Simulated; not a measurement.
IrMn (P4/mmm, No. 123, 2 atoms in the cell; start mp-2728) was calculated with PBEsol (plane waves, PAW).

Run with plane-wave cutoff 520 eV, 20×20×16 k mesh (along the axes of the cell as run), Fermi–Dirac smearing 0.05 eV, spin-polarised with all Mn moments parallel (about 1.2 μB on Mn in the relaxed cell), scalar-relativistic PAW data made under PBE.

Cell (relaxed at this level):

```yaml
crystal:
  lattice:
    - [2.62244, 0.00000, 0.00000]
    - [0.00000, 2.62244, 0.00000]
    - [0.00000, 0.00000, 3.61553]
  atoms:
    - { symbol: Mn, position: [0.50000, 0.50000, 0.50000] }
    - { symbol: Ir, position: [0.00000, 0.00000, 0.00000] }
```

Problem. Estimate the bulk modulus that the calculation returns.

Solution. 
- bulk modulus: 315 GPa

The run finds no gap.

Note: the magnetic order was assumed, and with one Mn in the cell it can't be the antiferromagnetic order of real L1₀ IrMn, so the cell and bulk modulus belong to the parallel-moment state and not to the ground state; the bulk modulus is −V dP/dV from two relaxed cells at ±2 % in volume; the relaxation could not lower the start's symmetry, so the cell can be a saddle point above a distorted one.

Spin–orbit coupling is not included.

Computed values are for the static lattice.

The first relaxation alone, without the two cells at ±2 %, cost very roughly 3 core-minutes of CPU time.

A start named mp-… is a Materials Project structure, which need not be a measured phase.

The program is an electronic-structure code.
